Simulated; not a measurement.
# How far a parabola holds: energy against volume of cubic perovskite PbTiO₃ (cubic high-temperature phase)

Results of PBEsol (plane waves, PAW) for cubic perovskite PbTiO₃ (cubic high-temperature phase). Settings: plane-wave cutoff 520 eV, 8×8×8 k mesh, Fermi–Dirac smearing 0.01 eV, no spin polarisation, scalar-relativistic PAW data made under PBE. The cell has no free parameter but its volume, all volumes share cutoff and mesh, and the runs aren't spin-polarised. Energies are free energies at the run's smearing, counted from the lowest row; static lattice.

| V (Å³/atom) | E (meV/atom) |
|---|---|
| 11.319 | ? |
| 11.560 | 12.33 |
| 11.800 | 2.97 |
| 12.041 | 0.00 |
| 12.282 | 2.76 |
| 12.523 | 10.67 |

Problem. Fit E against V with a parabola, and predict the withheld value at V = 11.319.

Solution. With u = V - 12.04, the rows have u = -0.48000, -0.24000, 0.00100, 0.24200, 0.48300. Least squares gives E = -0.009 - 1.605·u + 49.643·u². Residuals (row less fit): 0.131, -0.266, 0.011, 0.250, -0.127; standard error 0.289 (degrees of freedom: 2). The fitted curve has its minimum at V = 12.1, where E = -0.02. Its curvature is d²E/dV² = 2 × 49.643 meV/Å⁶, so B = V0·d²E/dV² × 0.1602 = 192 GPa. At the withheld row, u = -0.72100, so E = -0.009 - 1.605 × (-0.72100) + 49.643 × (-0.72100)² = 26.955 meV/atom. The calculation gives 28.83 meV/atom, 1.875 meV/atom above the prediction (6.5 % of the range of E once this row is included). The row lies outside the fitted rows, so this is an extrapolation. From the scatter of the fitted rows alone, a prediction at this place has a standard error of 0.683 meV/atom, so the miss is 2.7 times that.

The residuals are curvature that a parabola lacks, not noise. A solid that stiffens under compression and softens on expansion lies above the parabola at the compressed end and under it at the expanded end, as this row does. A third-order Birch-Murnaghan fit to the whole scan has B0 = 190 GPa. Only scans are tabulated whose curvature falls smoothly with volume, and where the parabola meets the shown rows within 5 % of their range and misses the end by 0.1 meV or more.

Note: the atoms are held at their cubic sites. PbTiO₃ is tetragonal and ferroelectric at low temperature, so this static cubic cell is a saddle point above the distorted one.

Spin–orbit coupling is not included; it can shift volumes and moduli of such heavy elements.
